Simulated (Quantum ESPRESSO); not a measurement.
## Variants of one calculation on a (100) slab of TiC (cut from a parent of space group no. 225; 8 atoms in the cell)

```xyz
8
Lattice="3.0355 0.0000 0.0000 0.0000 3.0355 0.0000 0.0000 0.0000 18.4972" Properties=species:S:1:pos:R:3 pbc="T T T"
C      0.0000     0.0000     6.0000
C     -1.5178     1.5178     8.1658
C      0.0000     0.0000    10.3314
C     -1.5178     1.5178    12.4972
Ti     0.0000     0.0000     8.1658
Ti    -1.5178     1.5178     6.0000
Ti     0.0000     0.0000    12.4972
Ti    -1.5178     1.5178    10.3314
```

Base run A: PBE, GBRV 1.5 ultrasoft (PBE) pseudopotentials (Quantum ESPRESSO), self-consistent single point.

Its settings: ecutwfc = 50 Ry; ecutrho = 400 Ry; occupations = smearing; smearing = gauss; degauss = 0.0073499 Ry; potentials = {C: c_pbe_v1.2.uspp.F.UPF, Ti: ti_pbe_v1.4.uspp.F.UPF}; K_POINTS = automatic 6 6 1 0 0 0; tefield = true; dipfield = true; edir = 3; emaxpos = 0.97; eopreg = 0.05; eamp = 0; conv_thr = 1e-10 Ry; mixing_beta = 0.3.

The starting cell comes from a database of computed structures (which also holds hypothetical and non-ambient phases and stackings), without a prior relaxation at this level. The slab is cut from that crystal, and its faces are unrelaxed. Its lattice was rescaled in the plane by a random factor within 2.5 % of one. Spin polarisation is off. In the base run, forces exceed 1 eV/Å. Without a gap this mesh is coarse (it stands for a supercell whose shortest in-plane vector is 18 Å).

ΔF is the free energy per atom less that of run A. A dash stands where there is no value to compare (another energy zero or no entropy term, no result, no spin, no clean gap, or a mesh too coarse for one). Absolute energies have different zeros for different potentials, functionals, Hubbard and dispersion terms and are not compared across them.

Run A gave: largest force (eV/Å) 1.408; k-points 20.

Runs:
- B: lattice scaled in the plane by 0.985
- C: smearing: gauss → cold; degauss: 0.0073499 Ry → 0.02205 Ry
- D: vdw_corr: default → grimme-d3; dftd3_version: default → 3; dftd3_threebody: default → false [PBE-D3(0)]
- E: pseudopotentials: {C: c_pbe_v1.2.uspp.F.UPF, Ti: ti_pbe_v1.4.uspp.F.UPF} → {C: c_lda_v1.2.uspp.F.UPF, Ti: ti_lda_v1.4.uspp.F.UPF} [LDA (PZ)]
- F: K_POINTS: automatic 6 6 1 0 0 0 → automatic 10 10 1 0 0 0
- G: degauss: 0.0073499 Ry → 0.036749 Ry
- H: conv_thr: 1e-10 Ry → default
- I: ecutwfc: 50 Ry → 85 Ry; ecutrho: 400 Ry → default; pseudopotentials: {C: c_pbe_v1.2.uspp.F.UPF, Ti: ti_pbe_v1.4.uspp.F.UPF} → {C: C.upf, Ti: Ti.upf}
- J: mixing_beta: 0.3 → 0.05

Q: What does run G change against A?

A: The free energy falls by 11.6 meV/atom and the largest force goes from 1.408 to 1.362 eV/Å.

Q: What does run C change against A?

A: The free energy hardly moves (within 1 meV/atom) and the largest force goes from 1.408 to 1.386 eV/Å.

```json
[
 {"run": "A", "ΔF (meV/atom)": "0.00", "largest force (eV/Å)": "1.408", "k-points": "20"},
 {"run": "B", "ΔF (meV/atom)": "4.9", "largest force (eV/Å)": "1.288", "k-points": "20"},
 {"run": "C", "ΔF (meV/atom)": "-0.04", "largest force (eV/Å)": "1.386", "k-points": "20"},
 {"run": "D", "ΔF (meV/atom)": "–", "largest force (eV/Å)": "1.520", "k-points": "20"},
 {"run": "E", "ΔF (meV/atom)": "–", "largest force (eV/Å)": "1.825", "k-points": "20"},
 {"run": "F", "ΔF (meV/atom)": "-1.24", "largest force (eV/Å)": "1.329", "k-points": "52"},
 {"run": "G", "ΔF (meV/atom)": "-11.6", "largest force (eV/Å)": "1.362", "k-points": "20"},
 {"run": "H", "ΔF (meV/atom)": "0.00", "largest force (eV/Å)": "1.406", "k-points": "20"},
 {"run": "I", "ΔF (meV/atom)": "–", "largest force (eV/Å)": "1.409", "k-points": "20"},
 {"run": "J", "ΔF (meV/atom)": "0.00", "largest force (eV/Å)": "1.408", "k-points": "20"}
]
```
